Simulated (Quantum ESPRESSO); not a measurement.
Input and output of a self-consistent single point for Y₂Si₄Mo₃ (P2_1/c, 18 atoms in the cell) (Quantum ESPRESSO)

Method of the run: PBEsol, GBRV 1.5 ultrasoft (PBESOL) pseudopotentials (plane waves; Quantum ESPRESSO).

This input was run:

```fortran
&CONTROL
   calculation = 'scf'
   outdir = './out'
   pseudo_dir = './'
   tprnfor = .true.
   tstress = .true.
/
&SYSTEM
   ibrav = 0
   nat = 18
   ntyp = 3
   ecutwfc = 40
   ecutrho = 320
   occupations = 'smearing'
   smearing = 'marzari-vanderbilt'
   degauss = 0.0099958
/
&ELECTRONS
   conv_thr = 1.0d-10
   mixing_beta = 0.4
/
ATOMIC_SPECIES
Y     88.9058  y_pbesol_v1.4.uspp.F.UPF
Si    28.0850  si_pbesol_v1.uspp.F.UPF
Mo    95.9500  mo_pbesol_v1.uspp.F.UPF
ATOMIC_POSITIONS {crystal}
Y     0.19114000    0.82998000    0.06262000
Y     0.80886000    0.17002000    0.93738000
Y     0.80886000    0.32998000    0.43738000
Y     0.19114000    0.67002000    0.56262000
Si    0.09069000    0.45444000    0.86921000
Si    0.90931000    0.54556000    0.13079000
Si    0.90931000    0.95444000    0.63079000
Si    0.09069000    0.04556000    0.36921000
Si    0.50574000    0.63123000    0.37293000
Si    0.49426000    0.36877000    0.62707000
Si    0.49426000    0.13123000    0.12707000
Si    0.50574000    0.86877000    0.87293000
Mo    0.25029000    0.16205000    0.74851000
Mo    0.74971000    0.83795000    0.25149000
Mo    0.74971000    0.66205000    0.75149000
Mo    0.25029000    0.33795000    0.24851000
Mo    0.50000000    0.50000000    0.00000000
Mo    0.50000000    0.00000000    0.50000000
K_POINTS {automatic}
4 4 4  1 1 1
CELL_PARAMETERS {angstrom}
   6.84721000     0.00000000     0.00000000
   0.00000000     6.91449000     0.00000000
  -2.17515800     0.00000000     6.37653300
```

The program printed (abridged):

```
     Message from routine setup:
     using ibrav=0 with symmetry is DISCOURAGED, use correct ibrav instead
     G-vector sticks info
     --------------------
     sticks:   dense  smooth     PW     G-vecs:    dense   smooth      PW
     Sum        4307    2153    593               196881    69633   10285

     bravais-lattice index     =            0
     lattice parameter (alat)  =      12.9394  a.u.
     unit-cell volume          =    2037.3001 (a.u.)^3
     number of atoms/cell      =           18
     number of atomic types    =            3
     number of electrons       =       160.00
     number of Kohn-Sham states=           96
     kinetic-energy cutoff     =      40.0000  Ry
     charge density cutoff     =     320.0000  Ry
     scf convergence threshold =      1.0E-10
     mixing beta               =       0.4000
     number of iterations used =            8  plain     mixing
     Exchange-correlation= SLA  PW   PSX  PSC
                           (   1   4  10   8   0   0   0)

     crystal axes: (cart. coord. in units of alat)
               a(1) = (   1.000000   0.000000   0.000000 )
               a(2) = (   0.000000   1.009826   0.000000 )
               a(3) = (  -0.317671   0.000000   0.931260 )

     reciprocal axes: (cart. coord. in units 2 pi/alat)
               b(1) = (  1.000000 -0.000000  0.341119 )
               b(2) = (  0.000000  0.990270 -0.000000 )
               b(3) = (  0.000000  0.000000  1.073814 )

     ./y_pbesol_v1.4.uspp.F.UPF
     Pseudo is Ultrasoft + core correction, Zval = 11.0
     Using radial grid of  885 points,  6 beta functions with:
     Q(r) pseudized with  8 coefficients,  rinner =    1.200   1.200   1.200
                                                       1.200   1.200

     ./si_pbesol_v1.uspp.F.UPF
     Pseudo is Ultrasoft + core correction, Zval =  4.0
     Using radial grid of  899 points,  6 beta functions with:
   [... lines left out ...]
        k(    4) = (   0.1250000   0.1237837  -0.0915868), wk =   0.1250000
        k(    5) = (   0.1250000   0.3713511   0.1768666), wk =   0.1250000
        k(    6) = (   0.1250000   0.3713511   0.4453201), wk =   0.1250000
        k(    7) = (   0.1250000   0.3713511  -0.3600403), wk =   0.1250000
        k(    8) = (   0.1250000   0.3713511  -0.0915868), wk =   0.1250000
        k(    9) = (   0.3750000   0.1237837   0.2621465), wk =   0.1250000
        k(   10) = (   0.3750000   0.1237837   0.5305999), wk =   0.1250000
        k(   11) = (   0.3750000   0.1237837  -0.2747605), wk =   0.1250000
        k(   12) = (   0.3750000   0.1237837  -0.0063070), wk =   0.1250000
        k(   13) = (   0.3750000   0.3713511   0.2621465), wk =   0.1250000
        k(   14) = (   0.3750000   0.3713511   0.5305999), wk =   0.1250000
        k(   15) = (   0.3750000   0.3713511  -0.2747605), wk =   0.1250000
        k(   16) = (   0.3750000   0.3713511  -0.0063070), wk =   0.1250000

     Dense  grid:   196881 G-vectors     FFT dimensions: (  75,  80,  80)

     Smooth grid:    69633 G-vectors     FFT dimensions: (  54,  54,  54)

     Initial potential from superposition of free atoms

     starting charge     159.9725, renormalised to     160.0000
     Self-consistent Calculation

     iteration #  1     ecut=    40.00 Ry     beta= 0.40
     Davidson diagonalization with overlap
     ethr =  1.00E-02,  avg # of iterations =  2.0

     Threshold (ethr) on eigenvalues was too large:
     Diagonalizing with lowered threshold

     Davidson diagonalization with overlap
     ethr =  2.17E-04,  avg # of iterations =  4.0

     total energy              =   -1284.05804196 Ry
     estimated scf accuracy    <       0.37678205 Ry

     iteration #  2     ecut=    40.00 Ry     beta= 0.40
     Davidson diagonalization with overlap
     ethr =  2.35E-04,  avg # of iterations =  4.2

     total energy              =   -1284.05028976 Ry
     estimated scf accuracy    <       0.32548806 Ry

     iteration #  3     ecut=    40.00 Ry     beta= 0.40
     Davidson diagonalization with overlap
     ethr =  2.03E-04,  avg # of iterations =  2.4

     total energy              =   -1284.09194072 Ry
     estimated scf accuracy    <       0.21072082 Ry

   [... 11 blocks of this kind left out ...]

     iteration # 15     ecut=    40.00 Ry     beta= 0.40
     Davidson diagonalization with overlap
     ethr =  4.31E-12,  avg # of iterations =  2.0

     total energy              =   -1284.11546460 Ry
     estimated scf accuracy    <          2.2E-10 Ry

     iteration # 16     ecut=    40.00 Ry     beta= 0.40
     Davidson diagonalization with overlap
     ethr =  1.40E-13,  avg # of iterations =  5.7
     End of self-consistent calculation

          k = 0.1250 0.1238 0.1769 (  8700 PWs)   bands (ev):

   -46.1433 -46.1260 -46.1199 -46.1178 -46.1086 -46.0934 -27.0984 -27.0802
   -27.0695 -27.0511 -20.5125 -20.4404 -20.3862 -20.3615 -20.3366 -20.2970
   -20.2716 -20.2647 -20.2408 -20.2399 -20.2203 -20.2075 -20.1884 -20.1814
   -20.1377 -20.1315 -20.1125 -20.1114  -7.4460  -7.4145  -7.4042  -7.3793
    -7.3059  -7.2891  -7.2751  -7.2610  -7.1554  -7.1238  -7.0862  -7.0519
     4.0872   5.4444   5.6568   5.7419   7.1322   7.2502   7.5565   7.8039
     9.5261   9.6881   9.8047  10.0125  10.2413  10.4423  10.7535  10.8349
    11.0785  11.3561  11.4518  11.5350  11.6020  11.8415  11.9916  12.1080
    12.1229  12.1945  12.3357  12.5122  12.5678  12.6852  12.8801  13.0880
    13.1417  13.2084  13.4437  13.6764  13.7803  13.8658  14.1825  14.4024
    14.7883  14.9681  15.0751  15.5187  15.6381  15.7177  15.8351  15.9276
    16.0550  16.0818  16.3387  16.4798  16.7714  16.9271  17.0075  17.1547

          k = 0.1250 0.1238 0.4453 (  8714 PWs)   bands (ev):

   -46.1393 -46.1324 -46.1202 -46.1189 -46.1019 -46.0964 -27.0910 -27.0810
   -27.0687 -27.0587 -20.4917 -20.4607 -20.3874 -20.3780 -20.3134 -20.2948
   -20.2773 -20.2698 -20.2370 -20.2361 -20.2185 -20.2122 -20.1886 -20.1822
   -20.1346 -20.1308 -20.1148 -20.1142  -7.4288  -7.4139  -7.3519  -7.3316
    -7.3087  -7.3022  -7.2513  -7.2431  -7.1859  -7.1656  -7.1201  -7.0969
     4.5784   5.0242   5.6375   5.7544   7.0398   7.1430   7.3551   7.6294
     9.4797   9.5878   9.8852  10.1430  10.4087  10.6934  10.9244  10.9567
    11.1501  11.3679  11.4261  11.6226  11.6773  11.8381  12.0107  12.0244
    12.1487  12.2772  12.3239  12.3611  12.5179  12.6828  12.7181  12.9763
    13.0193  13.2492  13.5021  13.6665  13.7572  13.8562  14.4531  14.5395
    14.8693  15.0904  15.1579  15.3176  15.3435  15.5414  15.7293  15.9474
    16.1943  16.2397  16.2912  16.7067  16.7718  17.0120  17.0676  17.2829

   [... 14 blocks of this kind left out ...]

     the Fermi energy is    14.6274 ev

!    total energy              =   -1284.11546460 Ry
   [... lines left out ...]
     atom    6 type  2   force =    -0.00105327   -0.00099071    0.00223592
     atom    7 type  2   force =    -0.00105327    0.00099071    0.00223592
     atom    8 type  2   force =     0.00105327   -0.00099071   -0.00223592
     atom    9 type  2   force =    -0.00077043    0.00222728   -0.00343404
     atom   10 type  2   force =     0.00077043   -0.00222728    0.00343404
     atom   11 type  2   force =     0.00077043    0.00222728    0.00343404
     atom   12 type  2   force =    -0.00077043   -0.00222728   -0.00343404
     atom   13 type  3   force =     0.00107791    0.00133339    0.00077417
     atom   14 type  3   force =    -0.00107791   -0.00133339   -0.00077417
     atom   15 type  3   force =    -0.00107791    0.00133339   -0.00077417
     atom   16 type  3   force =     0.00107791   -0.00133339    0.00077417
     atom   17 type  3   force =     0.00000000    0.00000000    0.00000000
     atom   18 type  3   force =     0.00000000    0.00000000   -0.00000000

     Total force =     0.010612     Total SCF correction =     0.000019

          total   stress  (Ry/bohr**3)                   (kbar)     P=      -35.98
  -0.00024807   0.00000000  -0.00000916          -36.49        0.00       -1.35
   0.00000000  -0.00025026   0.00000000            0.00      -36.81        0.00
  -0.00000916   0.00000000  -0.00023539           -1.35        0.00      -34.63

   JOB DONE.
```

The run converged in 16 iterations.

The starting cell comes from a database of computed structures (which also holds hypothetical and non-ambient phases and stackings), without a prior relaxation at this level. Spin polarisation is off. With a pressure of about -4 GPa the cell is away from its equilibrium volume at this level.

Cost on one core of a shared machine: roughly 10 min.
